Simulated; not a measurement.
# A computed series for AlN: pressure series

Consider AlN in the rock salt structure (space group Fm-3m, No. 225; a = 4.071 Å; a model cell, its experimental status unchecked).

Cell and atoms are relaxed at each pressure.

All numbers come from PBE (PAW; 420 eV plane waves; scalar-relativistic without spin-orbit coupling).

```tsv
P (GPa)	V (Å³/atom)
-2.00	8.499
-1.00	8.465
0.29	8.421
0.70	8.408
1.49	8.382
3.00	8.333
5.00	8.271
7.50	8.197
10.00	8.126
```

Problem. Fit a third-order Birch–Murnaghan equation of state.

Solution. Least squares on P(V) = (3B₀/2)[(V₀/V)^(7/3) − (V₀/V)^(5/3)]·[1 + (3/4)(B₀′ − 4)((V₀/V)^(2/3) − 1)] gives V₀ = 8.43 Å³/atom, B₀ = 252 GPa and B₀′ = 4.0.

Between the base and pressure 10 GPa the gap moves from 4.44 eV to 4.79 eV, a mean slope of 36 meV/GPa.

Load acts through the strain it causes; cell and atoms are relaxed under it. No phonon test of stability was made. No other phases were tried under pressure. The base started in Pnma and relaxed to Fm-3m at this level. This is not the structure that AlN has at room temperature and ambient pressure.
